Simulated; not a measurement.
A self-consistent single point of CoF2 (Cmm2, 6 atoms in the cell) with the unnamed code.

Computed with LDA (PW92), default PAW files made with PBE (plane waves; the unnamed code).

```
CoF2
1.0
    4.62030     0.00000     0.00000
    0.00000     4.62030     0.00000
    0.00000     0.00000     3.18316
Co F
2 4
Direct
  0.00000   0.00000   0.01571
  0.50000   0.50000   0.50000
  0.30434   0.30434   0.00000
  0.69566   0.69566   0.00000
  0.19566   0.80434   0.50000
  0.80434   0.19566   0.50000
```
Moments meant for the start (each program seeds them in its own way; μB, in the order of the atoms Co Co F F F F): 3.0 3.0 0.0 0.0 0.0 0.0.

Reference input (self-consistent single point, DFT, LDA (PW92), plane waves, default PAW files made with PBE): basis.ecutwfc = 30.9 Ry; kpoints.mp_grid.grid = 5 5 7; hamiltonian.xc = lda; hamiltonian.pseudopotentials = {kind: paw} (the program's default PAW files); magnetization.spin_polarized = true; scf.occupations.method = fermi_dirac; scf.occupations.width = 0.0007 Ry. This run's input differs from it in these lines:

Unnamed-code input:
```diff
@@ -16,3 +16,3 @@
 kpoints:
-  mp_grid: { grid: [5, 5, 7] }
+  mp_grid: { grid: [7, 7, 9] }
 hamiltonian:
@@ -23,3 +23,3 @@
 scf:
-  occupations: { method: fermi_dirac, width: 0.0007 Ry }
+  occupations: { method: fermi_dirac, width: 0.0037 Ry }
 output:
```

The program printed (abridged):

```
SCF iter   1: F=—  HF=-13307.902510 eV  |F-HF|=—  |Δ(HF+E_count)|=         —  Δρ=4.10e-1 (↑1.33e-1 ↓4.10e-1)  dr2=1.25e2  dr2_m=2.14e1  M=1.285 μB ∫|m|=1.297 μB  β_m=0.30  ethr=3.10e-3  ⟨swp⟩=5.9  Hψ=25061  notcnv=0  defer=19
Mixer restart at iter 1: flushing history
all-band conjugate gradients solve this SCF's bands
preconditioner: auto → Kerker (q_TF=auto, 2.687 Å⁻¹)
   [... lines left out ...]
SCF iter  24: F=—  HF=-13298.643399 eV  |F-HF|=—  |Δ(HF+E_count)|=   7.35e-9  Δρ=6.31e-6 (↑3.32e-6 ↓6.31e-6)  dr2=2.86e-8  dr2_m=2.29e-9  M=6.000 μB ∫|m|=6.020 μB  β_m=0.69  ethr=7.24e-11  ⟨swp⟩=2.0  Hψ=11547  notcnv=0  defer=313
SCF iter  25: F=-13298.643399 eV  HF=-13298.643399 eV  |F-HF|=9.02e-9  |Δ(HF+E_count)|=  7.64e-11  Δρ=4.58e-6 (↑1.83e-6 ↓4.58e-6)  dr2=1.32e-8  dr2_m=3.03e-9  M=6.000 μB ∫|m|=6.020 μB  ethr=4.62e-11  ⟨swp⟩=6.2  Hψ=23433  notcnv=0
SCF 1 converged in 25 iterations: F = -13298.643399 eV  dr2 = 1.32e-8
this state was not tested for a lower state beside it, because too few of the mixer's solves of this state at the end of the SCF gave a reading for the test …
Magnetization: 6.0000 μB (34.0000 up, 28.0000 down)
Absolute magnetization: 6.0196 μB (∫|ρ↑−ρ↓|, with the PAW one-centre terms)
Spin contamination: 0.0093 ħ² per cell (⟨S²⟩ above its minimum at these occupations)
Per-site moments (μB) at R_I (Å): [(2.5170143696544107, 0.8205510261036807), (2.5166949325365406, 0.8202917629812357), (0.1512004359661025, 0.8205510261036807), (0.15120043596610247, 0.8205510261036808), (0.15149039997614325, 0.8202917629812357), [...]
Free energy (F): -13298.643399 eV
   [... lines left out ...]
Fermi energy:    7.613937 eV
   [... lines left out ...]
  atom   6  F     -0.03564467     0.03564467     0.19373438
--- Stress (GPa, compression-positive) ---
       -6.234469      -0.093887      -0.000000
       -0.093887      -6.234469       0.000000
       -0.000000       0.000000      -8.694963
  P = ⅓ Tr σ = -7.0546 GPa (-70.546 kbar)
  The stress holds the Pulay correction. Without it, at fixed plane waves, as pw.x and ABINIT print it: P = -8.1193 GPa
```

The run converged in 25 iterations. Against the reference run the free energy goes down by 6.2 meV/atom, the pressure goes from -7.18 to -7.05 GPa, the largest force goes from 0.449 to 0.431 eV/Å and the size of the net moment stays at 1.00 μB/atom. The fall in free energy comes from the wider smearing, whose −TS term goes from -0.004 to -0.071 eV per cell, and is no measure of the k-mesh's convergence.

The starting cell comes from a database of computed structures (which also holds hypothetical and non-ambient phases and stackings), without a prior relaxation at this level. Its lattice was rescaled by up to half a per cent. One atom was moved a little off its site on purpose. The magnetic order is ferromagnetic, as in the typed start; others were not searched systematically. Real CoF2 is an antiferromagnetic insulator at low temperature, whereas this LDA run without a Hubbard U gives a metal. With a pressure of about -7 GPa the cell is away from its equilibrium volume at this level. The unnamed code's pressure includes its estimate of the finite-basis (Pulay) stress. Without the estimate this run gives -8.12 GPa.

Cost on one core of a shared machine: roughly 2 min.
